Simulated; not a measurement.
The parent structure is Au in the fcc (Cu type) structure (space group Fm-3m, No. 225; a = 4.124 Å; relaxed with 0.1 eV smearing). Axes: x, y, z lie along the cube axes.

Computed with r2SCAN, PAW, 500 eV (scalar-relativistic without spin-orbit coupling), earlier PAW set.

One thing is altered: uniaxial strain ε_xx = +1.12 %, all other strain components held at zero, atoms relaxed at fixed cell.

**Question.** Predict the stress tensor and what it implies for the stiffness.

**Answer.** Stress of the strained cell less that of the base (GPa, compression positive):
```
   -1.8     0.0     0.0
    0.0    -1.6     0.0
    0.0     0.0    -1.6
```

Then −Δσ_ii/ε with ε = 0.0112 gives relaxed-ion elastic constants: C11 ≈ 157 GPa, C12 ≈ 142 GPa and C13 ≈ 142 GPa.

Whether these cells are dynamically stable was not tested.
